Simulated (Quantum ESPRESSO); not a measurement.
Worked example: self-consistent single point of CoMoP2 (P6_3/mmc, 8 atoms in the cell) in Quantum ESPRESSO.

Level of theory: PBEsol, PSlibrary PAW (PBE) pseudopotentials (plane waves; Quantum ESPRESSO).

```yaml
crystal:
  lattice:
    - [3.30044, 0.00000, 0.00000]
    - [-1.65022, 2.85826, 0.00000]
    - [0.00000, 0.00000, 11.33872]
  atoms:
    - { symbol: Co, position: [0.00000, 0.00000, 0.75000] }
    - { symbol: Co, position: [0.00000, 0.00000, 0.25000] }
    - { symbol: Mo, position: [0.00000, 0.00000, 0.50000] }
    - { symbol: Mo, position: [0.00000, 0.00000, 0.00000] }
    - { symbol: P, position: [0.66667, 0.33333, 0.64174] }
    - { symbol: P, position: [0.33333, 0.66667, 0.35826] }
    - { symbol: P, position: [0.33333, 0.66667, 0.14174] }
    - { symbol: P, position: [0.66667, 0.33333, 0.85826] }
```

Reference input (self-consistent single point, DFT, PBEsol, plane waves, PSlibrary PAW (PBE) pseudopotentials): ecutwfc = 55 Ry; ecutrho = 330 Ry; occupations = smearing; smearing = mp; degauss = 0.019992 Ry; input_dft = pbesol; K_POINTS = automatic 7 7 2 0 0 0; conv_thr = 1e-10 Ry; mixing_beta = 0.3. This run's input differs from it in these lines:

```diff
@@ -16,3 +16,3 @@
  ecutwfc = 55
- ecutrho = 330
+ ecutrho = 110
  occupations = 'smearing'
```

Output, abridged:

```
     Self-consistent Calculation

     iteration #  1     ecut=    55.00 Ry     beta= 0.30

---- Real-time Memory Report at c_bands before calling an iterative solver
           127 MiB given to the printing process from OS
            89 MiB allocation reported by mallinfo(arena+hblkhd)
------------------

     total energy              =   -1255.74628971 Ry
     estimated scf accuracy    <       1.43985063 Ry

     iteration #  2     ecut=    55.00 Ry     beta= 0.30

---- Real-time Memory Report at c_bands before calling an iterative solver
           172 MiB given to the printing process from OS
   [... lines left out ...]

---- Real-time Memory Report at c_bands before calling an iterative solver
           176 MiB given to the printing process from OS
           104 MiB allocation reported by mallinfo(arena+hblkhd)
------------------

     total energy              =   -1256.37291051 Ry
     estimated scf accuracy    <          1.8E-10 Ry

     iteration # 18     ecut=    55.00 Ry     beta= 0.30

---- Real-time Memory Report at c_bands before calling an iterative solver
           176 MiB given to the printing process from OS
           104 MiB allocation reported by mallinfo(arena+hblkhd)
------------------
     End of self-consistent calculation

     the Fermi energy is    15.1485 ev

!    total energy              =   -1256.37291051 Ry
     estimated scf accuracy    <          7.0E-13 Ry
     smearing contrib. (-TS)   =      -0.00222466 Ry
     internal energy E=F+TS    =   -1256.37068585 Ry

      -> PAW hartree energy AE =     328.25963954 Ry
      -> PAW hartree energy PS =    -326.74107734 Ry
      -> PAW xc energy AE      =    -895.24186226 Ry
      -> PAW xc energy PS      =     114.88407931 Ry
      -> total E_H with PAW    =      89.72444858 Ry
      -> total E_XC with PAW   =    -901.72550132 Ry

     convergence has been achieved in  18 iterations

     Forces acting on atoms (cartesian axes, Ry/au):

     atom    1 type  1   force =     0.00000000   -0.00000000   -0.00000000
   [... lines left out ...]

     Total force =     0.005551     Total SCF correction =     0.000000

          total   stress  (Ry/bohr**3)                   (kbar)     P=      -82.07
  -0.00053857   0.00000000  -0.00000000          -79.23        0.00       -0.00
   0.00000000  -0.00053857  -0.00000000            0.00      -79.23       -0.00
   0.00000000   0.00000000  -0.00059667            0.00        0.00      -87.77

   JOB DONE.
```

The run converged in 18 iterations. Against the reference run the free energy goes down by 3.9 meV/atom, the pressure goes from -8.62 to -8.21 GPa and the largest force moves little (0.072 to 0.071 eV/Å). At 110 Ry, ecutrho is only twice ecutwfc, and Quantum ESPRESSO warns when it is below four times. The density is then cut short, so these shifts are numerical artefacts, and the lower energy is not a better one.

The starting cell comes from a database of computed structures (which also holds hypothetical and non-ambient phases and stackings), without a prior relaxation at this level. Spin polarisation is off, so a magnetic state, if there is one, cannot be reached.

Cost on one core of a shared machine: roughly 4 min.
